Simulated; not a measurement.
Start from GaSb in the zinc blende structure (space group F-43m, No. 216; a = 6.214 Å). Axes: x, y, z lie along the cube axes.

(Cell as relaxed with PBE.)

Levels (PAW, earlier PAW set): PBE (420 eV, no SOC); PBEsol (420 eV, spin-orbit coupling left out).

Each level relaxes its own structure.

```csv
base,PBE,PBEsol
volume per atom,29.99 Å³,28.54 Å³
lattice parameter a,621.4 pm,611.2 pm
band gap,zero,zero
```

Perturbation: compressive biaxial strain of 0.68 % in the plane normal to [111], as in epitaxy on a mismatched substrate; the out-of-plane cell vector and the atoms relax.

| quantity | PBE | PBEsol |
|---|---|---|
| energy relative to the base (free energy F) | +0.9 meV/atom | (withheld) |
| pressure (mean of the normal stresses, compression positive) | 0.5 GPa | (withheld) |
| volume per atom | 29.68 Å³ | (withheld) |

Task: Predict the PBEsol column.

Result: 
- energy relative to the base (free energy F), PBEsol: +1.0 meV/atom
- pressure (mean of the normal stresses, compression positive), PBEsol: 0.5 GPa
- volume per atom, PBEsol: 28.25 Å³

PBE's volume per atom lies 1.43 Å³ above PBEsol's (5.1 %); the two agree on the pressure. Neither level is exact; PBEsol is the comparison here, not a measurement.

With Sb present, leaving out spin-orbit coupling can change the band edges. No phonon test of stability was made. The final runs are not spin-polarised. The zero or small gap of GaSb can change with the level of theory.
